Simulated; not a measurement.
A structure of Y-slab on WS2 (a run towards one local minimum of the spacing) (WS2 trigonal-prismatic (1H); layers strained to one cell) off equilibrium:

```
CELL_PARAMETERS angstrom
      6.31872     0.00000     0.00000
     -3.15936     5.47217     0.00000
      0.00000     0.00000    32.47000
ATOMIC_POSITIONS crystal
  S  0.32807 0.16135 0.28480
  S  0.33333 0.66667 0.28217
  S  0.83865 0.16672 0.28480
  S  0.83328 0.67193 0.28480
  W  0.17774 0.34865 0.33286
  W  0.17090 0.82226 0.33286
  W  0.66667 0.33333 0.33194
  W  0.65135 0.82910 0.33286
  S  0.33371 0.16086 0.38122
  S  0.33333 0.66667 0.38863
  S  0.83914 0.17285 0.38122
  S  0.82715 0.66629 0.38122
  Y  0.02289 0.68563 0.45701
  Y  0.31436 0.33726 0.45701
  Y  0.66274 0.97711 0.45701
  Y  0.00000 0.00000 0.54280
  Y  0.33333 0.66667 0.54238
  Y  0.66667 0.33333 0.53998
  Y  0.00000 0.66667 0.62890
  Y  0.33333 0.33333 0.62890
  Y  0.66667 0.00000 0.62890
  Y  0.00000 0.00000 0.71357
  Y  0.33333 0.66667 0.71300
  Y  0.66667 0.33333 0.71364
```

Method: PBE+D3(BJ) (plane waves to 420 eV, PAW). Spin–orbit coupling is left out. Its k-point mesh 6×6×1, Fermi–Dirac width 0.05 eV. A dipole correction is on.

What forces act on the atoms (eV/Å, in the order given)?


| atom | Fx | Fy | Fz |
|---|---|---|---|
| S1 | -0.013 | -0.001 | -0.002 |
| S2 | 0.000 | 0.000 | -0.108 |
| S3 | 0.007 | -0.011 | -0.002 |
| S4 | 0.006 | 0.011 | -0.002 |
| W5 | 0.007 | 0.090 | 0.010 |
| W6 | 0.075 | -0.051 | 0.010 |
| W7 | 0.000 | 0.000 | 0.016 |
| W8 | -0.082 | -0.039 | 0.010 |
| S9 | -0.016 | -0.003 | 0.058 |
| S10 | 0.000 | 0.000 | -0.003 |
| S11 | 0.010 | -0.012 | 0.058 |
| S12 | 0.006 | 0.015 | 0.058 |
| Y13 | -0.018 | -0.017 | -0.038 |
| Y14 | 0.024 | -0.008 | -0.038 |
| Y15 | -0.005 | 0.024 | -0.038 |
| Y16 | 0.000 | 0.000 | 0.013 |
| Y17 | 0.000 | 0.000 | -0.006 |
| Y18 | 0.000 | 0.000 | 0.007 |
| Y19 | -0.004 | -0.022 | 0.001 |
| Y20 | 0.021 | 0.008 | 0.001 |
| Y21 | -0.017 | 0.014 | 0.001 |
| Y22 | 0.000 | 0.000 | -0.007 |
| Y23 | 0.000 | 0.000 | 0.000 |
| Y24 | 0.000 | 0.000 | 0.003 |
